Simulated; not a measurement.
**Pressure series in BN**

Consider BN in the h-BN type structure (space group P6_3/mmc, No. 194).

```yaml
crystal:
  lattice:
    - [2.50644, 0.00000, 0.00000]
    - [-1.25322, 2.17064, 0.00000]
    - [0.00000, 0.00000, 6.61469]
  atoms:
    - { symbol: B, position: [0.33333, 0.66667, 0.25000] }
    - { symbol: B, position: [0.66667, 0.33333, 0.75000] }
    - { symbol: N, position: [0.33333, 0.66667, 0.75000] }
    - { symbol: N, position: [0.66667, 0.33333, 0.25000] }
```

Cell and atoms are relaxed at each pressure.

Method: PBE-D3(BJ) (PAW; 420 eV plane waves; scalar-relativistic without spin-orbit coupling).

Notes on the quantities. band gap: taken from the k-points sampled, so the true gap can be slightly smaller (at 4.2 GPa the conduction-band edge found, at M, is a saddle, with lower states nearby along the layer-stacking direction); enthalpy: H = E + PV relative to the base's energy.

```tsv
variant	band gap	enthalpy	smallest direct gap	shortest interatomic distance
base	4.24 eV	–	4.64 eV	1.447 Å
P = −1 GPa	4.31 eV	-0.06 eV/atom	–	1.449 Å
P = 1.8 GPa	4.16 eV	+0.10 eV/atom	4.53 eV	[?]
P = 4.2 GPa	4.09 eV	+0.22 eV/atom	–	1.442 Å
P = 9 GPa	4.04 eV	[?]	4.34 eV	1.437 Å
P = 18 GPa	3.95 eV	+0.88 eV/atom	4.35 eV	1.430 Å
P = 30 GPa	3.86 eV	+1.39 eV/atom	4.44 eV	1.422 Å
P = 45 GPa	[?]	+1.99 eV/atom	4.48 eV	1.414 Å
P = 60 GPa	[?]	+2.56 eV/atom	4.59 eV	1.407 Å
```

Question: Some entries are withheld; estimate them.

Answer: 
- P = 1.8 GPa, shortest interatomic distance: 1.445 Å
- P = 9 GPa, enthalpy: +0.46 eV/atom
- P = 45 GPa, band gap: 3.72 eV
- P = 60 GPa, band gap: 3.64 eV

Each relaxation kept the symmetry of its starting cell; stability was not tested. So far from ambient conditions the real material may have changed phase.
